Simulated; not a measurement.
Electronic density of states of amorphous B24O36, density 1.90 g/cm³, on a 2×2×2 Γ-centred mesh with a Gaussian width of 0.1 eV; energies count from the Fermi level, whose place inside the gap is arbitrary. Cell and mesh are small, so fine structure isn't converged. Computed with PBE, scalar-relativistic without spin-orbit coupling (plane waves to 420 eV, PAW). Sampling: a 2×2×2 Γ-centred mesh; Fermi-Dirac width 0.02 eV; no spin polarisation. At PBE the levels at the filled edge of the gap are localised (band-tail or defect states), and the nearest spread-out levels lie 6.2 eV apart at the zone centre.

The cell was made by melting and quenching with the CHGNet potential and then relaxed with DFT. O atoms were pushed apart under 1.9 Å during the dynamics, to hinder bonds among them. The hot cell started wider than the set density and was brought back towards it in steps. It is the lowest in DFT energy of 2 quenches. It is a model cell: composition and starting density were chosen by hand, and all elements were melted together. No dispersion term was used. Its density started from a set value of 1.90 and ended at 1.90 g/cm³. The quench (nominally 81 K/ps over its main leg) was far faster than any real one, so the model tends to hold more defects than a real film. Values belong to this one cell and scatter from quench to quench. The volume was held where the preparation left it, at a PBE pressure of 1.3 GPa. Stress components on the final sampling reach 1.9 GPa.

(E - EF (eV), states/(eV atom)): (-12.00, 0.11); (-11.90, 0.17); (-11.80, 0.16); (-11.70, 0.23); (-11.60, 0.27); (-11.50, 0.23); (-11.40, 0.30); (-11.30, 0.34); (-11.20, 0.34); (-11.10, 0.34); (-11.00, 0.31); (-10.90, 0.27); (-10.80, 0.33); (-10.70, 0.37); (-10.60, 0.31); (-10.50, 0.23); (-10.40, 0.20); (-10.30, 0.24); (-10.20, 0.25); (-10.10, 0.28); (-10.00, 0.37); (-9.90, 0.43); (-9.80, 0.29); (-9.70, 0.27); (-9.60, 0.43); (-9.50, 0.48); (-9.40, 0.37); (-9.30, 0.28); (-9.20, 0.27); (-9.10, 0.27); (-9.00, 0.31); (-8.90, 0.28); (-8.80, 0.26); (-8.70, 0.30); (-8.60, 0.26); (-8.50, 0.19); (-8.40, 0.16); (-8.30, 0.26); (-8.20, 0.33); (-8.10, 0.24); (-8.00, 0.14); (-7.90, 0.20); (-7.80, 0.20); (-7.70, 0.23); (-7.60, 0.25); (-7.50, 0.22); (-7.40, 0.25); (-7.30, 0.25); (-7.20, 0.27); (-7.10, 0.29); (-7.00, 0.29); (-6.90, 0.30); (-6.80, 0.32); (-6.70, 0.37); (-6.60, 0.38); (-6.50, 0.36); (-6.40, 0.36); (-6.30, 0.38); (-6.20, 0.36); (-6.10, 0.31); (-6.00, 0.34); (-5.90, 0.41); (-5.80, 0.44); (-5.70, 0.43); (-5.60, 0.40); (-5.50, 0.40); (-5.40, 0.46); (-5.30, 0.51); (-5.20, 0.52); (-5.10, 0.47); (-5.00, 0.49); (-4.90, 0.53); (-4.80, 0.55); (-4.70, 0.60); (-4.60, 0.67); (-4.50, 0.70); (-4.40, 0.72); (-4.30, 0.84); (-4.20, 0.90); (-4.10, 0.90); (-4.00, 0.92); (-3.90, 0.93); (-3.80, 0.85); (-3.70, 0.73); (-3.60, 0.76); (-3.50, 0.83); (-3.40, 0.66); (-3.30, 0.36); (-3.20, 0.34); (-3.10, 0.46); (-3.00, 0.32); (-2.90, 0.18); (-2.80, 0.05); (-2.70, 0.00); (-2.60, 0.00); (-2.50, 0.00); (-2.40, 0.00); (-2.30, 0.00); (-2.20, 0.00); (-2.10, 0.00); (-2.00, 0.00); (-1.90, 0.00); (-1.80, 0.00); (-1.70, 0.00); (-1.60, 0.00); (-1.50, 0.00); (-1.40, 0.00); (-1.30, 0.00); (-1.20, 0.00); (-1.10, 0.00); (-1.00, 0.00); (-0.90, 0.00); (-0.80, 0.00); (-0.70, 0.00); (-0.60, 0.00); (-0.50, 0.00); (-0.40, 0.00); (-0.30, 0.00); (-0.20, 0.00); (-0.10, 0.00); (0.00, 0.00); (0.10, 0.00); (0.20, 0.00); (0.30, 0.00); (0.40, 0.00); (0.50, 0.00); (0.60, 0.00); (0.70, 0.00); (0.80, 0.00); (0.90, 0.00); (1.00, 0.00); (1.10, 0.00); (1.20, 0.00); (1.30, 0.00); (1.40, 0.00); (1.50, 0.00); (1.60, 0.00); (1.70, 0.00); (1.80, 0.00); (1.90, 0.00); (2.00, 0.00); (2.10, 0.00); (2.20, 0.00); (2.30, 0.00); (2.40, 0.00); (2.50, 0.00); (2.60, 0.00); (2.70, 0.00); (2.80, 0.05); (2.90, 0.16); (3.00, 0.14); (3.10, 0.09); (3.20, 0.15); (3.30, 0.18); (3.40, 0.21); (3.50, 0.23); (3.60, 0.28); (3.70, 0.30); (3.80, 0.35); (3.90, 0.35); (4.00, 0.33); (4.10, 0.33); (4.20, 0.30); (4.30, 0.34); (4.40, 0.35); (4.50, 0.33); (4.60, 0.34); (4.70, 0.27); (4.80, 0.26); (4.90, 0.27); (5.00, 0.25); (5.10, 0.26); (5.20, 0.35); (5.30, 0.37); (5.40, 0.29); (5.50, 0.35); (5.60, 0.38)

The level gap on this mesh is 5.77 eV; the broadening fills part of it in the curve.
